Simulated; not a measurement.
Unnamed-code run on Sr3Ca (Pm-3m, 4 atoms in the cell): self-consistent single point.

Computed with PBEsol with spin-orbit coupling, PAW files made with PBE (plane waves; the unnamed code).

```
Sr3Ca
1.0
    5.98875     0.00000     0.00000
    0.00000     5.98875     0.00000
    0.00000     0.00000     5.98875
Sr Ca
3 1
Direct
  0.00000   0.50000   0.50000
  0.50000   0.00000   0.50000
  0.50000   0.50000   0.00000
  0.00000   0.00000   0.00000
```

Reference input (self-consistent single point, DFT, PBEsol, plane waves, PAW files made with PBE): kpoints.mp_grid.grid = 4 4 4; hamiltonian.xc = pbesol; hamiltonian.pseudopotentials = {kind: paw} (the program's default PAW files); scf.occupations.method = gaussian; scf.occupations.width = 0.136 eV. This run's input differs from it in these lines:

Unnamed-code input:
```diff
@@ -18,3 +18,6 @@
     paw: { folder: ./paw }
-    kind: paw
+    kind: paw_fr
+magnetization:
+  noncollinear: true
+  spin_orbit: true
 scf:
```

The program printed (abridged):

```
SCF iter   1: F=—  HF=-12272.173584 eV  |F-HF|=—  |Δ(HF+E_count)|=         —  Δρ=4.67e-3  dr2=5.47e-2  dr2_m=0.00e0 (ungated)  ethr=3.10e-3  |M|=0.00e0 ∫|m|=0.00e0 μB  |m|>n=0.0e0 m-floor=0.0e0 τ_xc=0.0e0  β_m=0.30  ⟨swp⟩=13.0  Hψ=3218  notcnv=0
all-band conjugate gradients solve this SCF's bands
automatic band count: the SCF goes on with 56 bands, as 48 were too few: the levels above may hold too much charge
preconditioner: auto → Kerker (q_TF=auto, 2.062 Å⁻¹)
   [... lines left out ...]
SCF iter   8: F=—  HF=-12272.204235 eV  |F-HF|=—  |Δ(HF+E_count)|=   2.10e-7  Δρ=8.38e-6  dr2=3.15e-7  dr2_m=0.00e0 (ungated)  ethr=4.79e-9  |M|=0.00e0 ∫|m|=0.00e0 μB  |m|>n=0.0e0 m-floor=0.0e0 τ_xc=0.0e0  β_m=0.97  ⟨swp⟩=1.9  Hψ=287  notcnv=0  defer=8
SCF iter   9: F=-12272.204235 eV  HF=-12272.204235 eV  |F-HF|=6.32e-9  |Δ(HF+E_count)|=   3.19e-8  Δρ=2.09e-6  dr2=2.16e-8  dr2_m=0.00e0 (ungated)  ethr=2.50e-10  |M|=0.00e0 ∫|m|=0.00e0 μB  |m|>n=0.0e0 m-floor=0.0e0 τ_xc=0.0e0  ⟨swp⟩=13.6  Hψ=1385  notcnv=0
SCF 1 converged in 9 iterations: F = -12272.204235 eV  dr2 = 2.16e-8
Magnetization: |M| = 0.0000 μB,  M = (+0.0000, +0.0000, +0.0000) μB
Absolute magnetization: 0.0000 μB (∫|m|)
  site 0: m = (+0.0000, +0.0000, +0.0000) μB, |m| = 0.0000 μB  (R = 1.75 Å)
  site 1: m = (+0.0000, +0.0000, +0.0000) μB, |m| = 0.0000 μB  (R = 1.75 Å)
  site 2: m = (+0.0000, +0.0000, +0.0000) μB, |m| = 0.0000 μB  (R = 1.75 Å)
  site 3: m = (+0.0000, +0.0000, +0.0000) μB, |m| = 0.0000 μB  (R = 1.75 Å)
Free energy (F): -12272.204235 eV
Internal energy: -12272.152735 eV  (E = F + TS)
E sigma→0 (E₀):  -12272.178485 eV
Entropy (-TS):   -0.051500 eV (-12.875 meV/atom)
Fermi energy:    4.687792 eV
--- Forces (eV/Å), atoms counted from 1 ---
  atom   1  Sr    -0.00000000     0.00000000     0.00000000
   [... zero for the other atoms too ...]
--- Stress (GPa, compression-positive) ---
       -1.023358       0.000000       0.000000
        0.000000      -1.023358       0.000000
        0.000000       0.000000      -1.023358
  P = ⅓ Tr σ = -1.0234 GPa (-10.234 kbar)
  The stress holds the Pulay correction. Without it, at fixed plane waves, as pw.x and ABINIT print it: P = -1.0292 GPa
```

The run converged in 9 iterations. Against the reference run the pressure stays at -1.02 GPa.

The starting cell comes from a database of computed structures (which also holds hypothetical and non-ambient phases and stackings), without a prior relaxation at this level. The unnamed code's pressure includes its estimate of the finite-basis (Pulay) stress.
